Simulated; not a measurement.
Consider O vacancy in TiO2 (Pbca), charge state +2. Level of theory: PBE, PAW (plane waves to 420 eV).

Cell of 96 host sites held at the relaxed PBE lattice; the Γ point alone; Fermi-Dirac width 0.01 eV, spin-restricted; finite-size errors left in. Static, classical nuclei. The charge state is imposed; whether it is stable for some Fermi level was not computed. Forms of the defect that were not tried may lie lower. The start lies 0.48 eV above the end of the path (PBE).

One image of a converged migration path:

```
Ti32O63
1.0
   10.33969     0.00000     0.00000
    0.00000     9.25793     0.00000
    0.00000     0.00000    11.00846
Ti O
32 63
Direct
  0.05915   0.38589   0.20207
  0.06899   0.37287   0.70342
  0.57748   0.34835   0.19515
  0.56746   0.37250   0.70267
  0.43896   0.65497   0.31935
  0.43260   0.62800   0.79755
  0.93264   0.64119   0.29727
  0.93228   0.62652   0.79569
  0.18032   0.63152   0.45605
  0.18491   0.63037   0.95633
  0.69479   0.63471   0.46131
  0.68089   0.62896   0.95511
  0.31072   0.35616   0.03480
  0.32010   0.37447   0.54532
  0.81804   0.36878   0.03860
  0.81869   0.36868   0.54406
  0.32504   0.13757   0.29470
  0.31597   0.13071   0.79335
  0.82630   0.12328   0.29617
  0.81847   0.13236   0.79097
  0.18487   0.87797   0.20518
  0.18033   0.86642   0.70689
  0.67987   0.87403   0.20278
  0.68169   0.86683   0.70676
  0.43129   0.87172   0.04528
  0.42845   0.88190   0.55354
  0.93129   0.86575   0.04455
  0.93857   0.88058   0.54828
  0.07334   0.13592   0.45092
  0.05840   0.12265   0.95279
  0.57355   0.12858   0.45726
  0.56875   0.12422   0.94699
  0.23175   0.26977   0.69339
  0.73701   0.26754   0.19407
  0.73105   0.27044   0.69213
  0.26721   0.73433   0.30402
  0.26806   0.72872   0.80595
  0.76482   0.72646   0.30334
  0.76951   0.72974   0.80491
  0.01584   0.73265   0.44465
  0.01965   0.72806   0.94667
  0.52368   0.73302   0.44765
  0.51950   0.73217   0.94548
  0.48486   0.28088   0.05320
  0.48225   0.27069   0.55246
  0.98088   0.27049   0.05180
  0.98310   0.27253   0.55055
  0.49671   0.21730   0.30466
  0.47966   0.23057   0.80293
  0.98741   0.23128   0.30025
  0.97985   0.22900   0.80049
  0.01747   0.77389   0.19537
  0.01910   0.77131   0.69572
  0.51429   0.77422   0.19424
  0.51880   0.76968   0.69687
  0.26872   0.77077   0.05553
  0.26858   0.77091   0.55560
  0.76835   0.76919   0.05457
  0.77119   0.76843   0.55741
  0.23548   0.23450   0.44191
  0.22837   0.22599   0.94268
  0.73596   0.22916   0.44408
  0.73179   0.23033   0.94133
  0.41058   0.01067   0.42788
  0.40836   0.01208   0.92506
  0.91226   0.01271   0.42381
  0.90662   0.00851   0.92429
  0.09047   0.99023   0.07264
  0.09358   0.99161   0.57178
  0.59159   0.99301   0.07330
  0.59369   0.98789   0.57593
  0.34033   0.99629   0.17317
  0.34228   0.99040   0.67633
  0.84190   0.98918   0.17416
  0.84118   0.98995   0.67378
  0.16169   0.01856   0.32130
  0.15780   0.01006   0.82238
  0.66456   0.00558   0.32634
  0.65788   0.01021   0.82368
  0.16084   0.48444   0.07268
  0.15750   0.49041   0.57327
  0.65825   0.48692   0.07075
  0.65620   0.48879   0.57000
  0.33984   0.51600   0.42631
  0.34610   0.51471   0.93210
  0.83992   0.51178   0.42475
  0.84279   0.51086   0.92451
  0.09136   0.51580   0.32319
  0.09291   0.50946   0.82346
  0.55524   0.50685   0.29417
  0.59217   0.51084   0.82237
  0.27634   0.30185   0.20110
  0.40747   0.48958   0.67652
  0.90908   0.49174   0.17589
  0.90824   0.48965   0.67583
```
Cell charge +2.

Q: Which atoms (counted from 1) feel the largest forces?

A: 
| atom | element | Fx | Fy | Fz (eV/Å) |
|---|---|---|---|---|
| 92 | O | -0.79 | -0.34 | -0.04 |
| 1 | Ti | 0.22 | -0.10 | 0.06 |
| 44 | O | -0.13 | 0.04 | 0.20 |
| 3 | Ti | 0.23 | 0.01 | -0.02 |
| 48 | O | -0.13 | 0.10 | -0.10 |
